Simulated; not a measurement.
Electronic density of states of amorphous Al$_{12}$As$_{12}$Te$_{36}$, density 5.56 g/cm³, on a 2×2×2 Γ-centred mesh with a Gaussian width of 0.1 eV; energies count from the Fermi level. Cell and mesh are small, so fine structure isn't converged. Level of theory: PBE-D3(BJ), scalar-relativistic without spin-orbit coupling, PAW (unnamed code default set, large-core Te) (plane waves to 420 eV). Sampling: a 2×2×2 Γ-centred mesh; Fermi-Dirac width 0.05 eV; no spin polarisation. On this mesh the highest filled and lowest empty levels lie 0.08 eV apart, with the Fermi level between them; the Gaussian width hides this small gap in the curve. A density of states above zero at the Fermi level thus doesn't show the material to be a metal.

It comes from a melt-quench run on a machine-learned potential (CHGNet), relaxed afterwards by DFT. The hot cell started wider than the set density and was brought back towards it in steps. It is the lowest in DFT energy of 3 quenches. It is a model cell: composition and starting density were chosen by hand, and all elements were melted together. The geometry includes D3(BJ) dispersion. Its density started from a set value of 5.21 and ended at 5.56 g/cm³. Cooling (nominally 120 K/ps over its main leg) ran many orders faster than in experiment, which tends to leave more defects and strain. One small periodic cell is one sample of the glass; other quenches scatter about these values. Volume and shape were free in the relaxation. On a 2×2×2 Γ-centred mesh force components of up to 0.21 eV/Å stay, since the relaxation ran on one k-point at (1/4, 1/4, 1/4).

| E - EF (eV) | states/(eV atom) |
|---|---|
| -12.00 | 0.40 |
| -11.90 | 0.38 |
| -11.80 | 0.35 |
| -11.70 | 0.33 |
| -11.60 | 0.35 |
| -11.50 | 0.41 |
| -11.40 | 0.40 |
| -11.30 | 0.42 |
| -11.20 | 0.48 |
| -11.10 | 0.53 |
| -11.00 | 0.49 |
| -10.90 | 0.44 |
| -10.80 | 0.50 |
| -10.70 | 0.52 |
| -10.60 | 0.51 |
| -10.50 | 0.55 |
| -10.40 | 0.54 |
| -10.30 | 0.52 |
| -10.20 | 0.56 |
| -10.10 | 0.39 |
| -10.00 | 0.21 |
| -9.90 | 0.25 |
| -9.80 | 0.29 |
| -9.70 | 0.26 |
| -9.60 | 0.11 |
| -9.50 | 0.01 |
| -9.40 | 0.02 |
| -9.30 | 0.11 |
| -9.20 | 0.25 |
| -9.10 | 0.31 |
| -9.00 | 0.24 |
| -8.90 | 0.07 |
| -8.80 | 0.01 |
| -8.70 | 0.02 |
| -8.60 | 0.14 |
| -8.50 | 0.14 |
| -8.40 | 0.03 |
| -8.30 | 0.00 |
| -8.20 | 0.00 |
| -8.10 | 0.00 |
| -8.00 | 0.00 |
| -7.90 | 0.00 |
| -7.80 | 0.00 |
| -7.70 | 0.00 |
| -7.60 | 0.00 |
| -7.50 | 0.00 |
| -7.40 | 0.00 |
| -7.30 | 0.00 |
| -7.20 | 0.00 |
| -7.10 | 0.00 |
| -7.00 | 0.00 |
| -6.90 | 0.00 |
| -6.80 | 0.00 |
| -6.70 | 0.00 |
| -6.60 | 0.00 |
| -6.50 | 0.00 |
| -6.40 | 0.02 |
| -6.30 | 0.15 |
| -6.20 | 0.31 |
| -6.10 | 0.47 |
| -6.00 | 0.56 |
| -5.90 | 0.48 |
| -5.80 | 0.37 |
| -5.70 | 0.31 |
| -5.60 | 0.33 |
| -5.50 | 0.35 |
| -5.40 | 0.35 |
| -5.30 | 0.30 |
| -5.20 | 0.38 |
| -5.10 | 0.47 |
| -5.00 | 0.53 |
| -4.90 | 0.56 |
| -4.80 | 0.59 |
| -4.70 | 0.65 |
| -4.60 | 0.59 |
| -4.50 | 0.53 |
| -4.40 | 0.54 |
| -4.30 | 0.60 |
| -4.20 | 0.60 |
| -4.10 | 0.59 |
| -4.00 | 0.56 |
| -3.90 | 0.61 |
| -3.80 | 0.61 |
| -3.70 | 0.61 |
| -3.60 | 0.65 |
| -3.50 | 0.63 |
| -3.40 | 0.62 |
| -3.30 | 0.62 |
| -3.20 | 0.62 |
| -3.10 | 0.65 |
| -3.00 | 0.67 |
| -2.90 | 0.64 |
| -2.80 | 0.67 |
| -2.70 | 0.70 |
| -2.60 | 0.70 |
| -2.50 | 0.68 |
| -2.40 | 0.66 |
| -2.30 | 0.69 |
| -2.20 | 0.72 |
| -2.10 | 0.75 |
| -2.00 | 0.77 |
| -1.90 | 0.75 |
| -1.80 | 0.72 |
| -1.70 | 0.69 |
| -1.60 | 0.74 |
| -1.50 | 0.70 |
| -1.40 | 0.66 |
| -1.30 | 0.76 |
| -1.20 | 0.76 |
| -1.10 | 0.73 |
| -1.00 | 0.70 |
| -0.90 | 0.66 |
| -0.80 | 0.64 |
| -0.70 | 0.58 |
| -0.60 | 0.59 |
| -0.50 | 0.55 |
| -0.40 | 0.46 |
| -0.30 | 0.34 |
| -0.20 | 0.27 |
| -0.10 | 0.17 |
| 0.00 | 0.09 |
| 0.10 | 0.10 |
| 0.20 | 0.17 |
| 0.30 | 0.24 |
| 0.40 | 0.34 |
| 0.50 | 0.44 |
| 0.60 | 0.54 |
| 0.70 | 0.51 |
| 0.80 | 0.46 |
| 0.90 | 0.46 |
| 1.00 | 0.50 |
| 1.10 | 0.57 |
| 1.20 | 0.53 |
| 1.30 | 0.49 |
| 1.40 | 0.54 |
| 1.50 | 0.62 |
| 1.60 | 0.62 |
| 1.70 | 0.56 |
| 1.80 | 0.55 |
| 1.90 | 0.58 |
| 2.00 | 0.59 |
| 2.10 | 0.60 |
| 2.20 | 0.59 |
